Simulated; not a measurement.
Starting structure for OH on the 1x1 (110) surface of bcc Fe, ferromagnetic, one in a 2x2 cell, started at the site 'hollow Fe-Fe-Fe'.

```
CELL_PARAMETERS angstrom
      4.90292     0.00000     0.00000
     -1.63431     4.62251     0.00000
      0.00000     0.00000    27.50000
ATOMIC_POSITIONS crystal
  Fe 0.25000 0.25000 0.35442
  Fe 0.25000 0.75000 0.35442
  Fe 0.75000 0.25000 0.35442
  Fe 0.75000 0.75000 0.35442
  Fe 0.00000 0.00000 0.42701
  Fe 0.00000 0.50000 0.42701
  Fe 0.50000 0.00000 0.42701
  Fe 0.50000 0.50000 0.42701
  Fe 0.25000 0.25000 0.50000
  Fe 0.25000 0.75000 0.50000
  Fe 0.75000 0.25000 0.50000
  Fe 0.75000 0.75000 0.50000
  Fe 0.00000 0.00000 0.57299
  Fe 0.00000 0.50000 0.57299
  Fe 0.50000 0.00000 0.57299
  Fe 0.50000 0.50000 0.57299
  Fe 0.25000 0.25000 0.64558
  Fe 0.25000 0.75000 0.64558
  Fe 0.75000 0.25000 0.64558
  Fe 0.75000 0.75000 0.64558
  O  0.06250 0.43750 0.69430
  H  0.17468 0.43750 0.72340
```

Level of theory: PBE (plane waves to 420 eV, PAW).

Model: 22-atom slab, 8.0 Å thick at the start under the adsorbate (thin: gaps and levels are the slab's own), 6x6x1 mesh, Fermi-Dirac 0.1 eV, dipole correction, 8 atoms held, the rest relaxed; no symmetry held; spin-polarised, no spin-orbit, no U, no dispersion correction. Held atoms (counted from 1): 1, 2, 3, 4, 5, 6, 7, 8.

**Question.** Which atoms move most when this structure relaxes, how far, and what energy is gained?

**Answer.** the energy falls by 0.20 eV. The run ends with a moment of 47.5 μB a cell. At the end it is bonded to 3 Fe. In PBE it is, or lies within 0.03 eV of, the lowest of the starts that converged. Moves over a fifth of the largest (Å, atoms counted from 1):

| atom | Δx | Δy | Δz |
|---|---|---|---|
| H22 | -0.77 | 0.15 | 0.16 |
| O21 | -0.23 | 0.16 | -0.01 |

Path of the relaxation:

| step | E − E_final (eV) | largest force component (eV/Å) |
|---|---|---|
| 1 | 0.195 | 0.648 |
| 2 | 0.116 | 0.429 |
| 3 | 0.046 | 0.840 |
| 4 | 0.028 | 0.224 |
| 5 | 0.008 | 0.256 |
| 6 | 0.001 | 0.051 |
| 7 | 0.000 | 0.009 |
| 8 | 0.000 | 0.021 |
